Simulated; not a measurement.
The parent structure is GaCuSe2 in the chalcopyrite structure (space group I-42d, No. 122).

```
CELL_PARAMETERS angstrom
     -2.75419     2.75419     5.48075
      2.75419    -2.75419     5.48075
      2.75419     2.75419    -5.48075
ATOMIC_POSITIONS crystal
  Ga 0.50000 0.50000 0.00000
  Ga 0.25000 0.75000 0.50000
  Cu 0.00000 0.00000 0.00000
  Cu 0.75000 0.25000 0.50000
  Se 0.87500 0.88412 0.50912
  Se 0.11588 0.62500 0.99088
  Se 0.37500 0.36588 0.49088
  Se 0.63412 0.12500 0.00912
```

Cartesian axes are those of the cell as printed.

Computed with plane-wave PAW DFT at the LDA level (unnamed code 420 eV), no spin-orbit coupling.

Perturbation: uniaxial strain ε_zz = +1.50 %, all other strain components held at zero, atoms relaxed at fixed cell.

Question: Predict the stress tensor and what it implies for the stiffness.

Answer: Stress of the strained cell less that of the base (GPa, compression positive):
```
  -0.91    0.00    0.00
   0.00   -0.91    0.00
   0.00    0.00   -1.54
```

Then −Δσ_ii/ε with ε = 0.0150 gives secant stiffness values (nonlinear terms included at this strain): C33 ≈ 103 GPa, C13 ≈ 60 GPa and C23 ≈ 60 GPa.

Whether these cells are dynamically stable was not tested. All final runs are without spin polarisation.
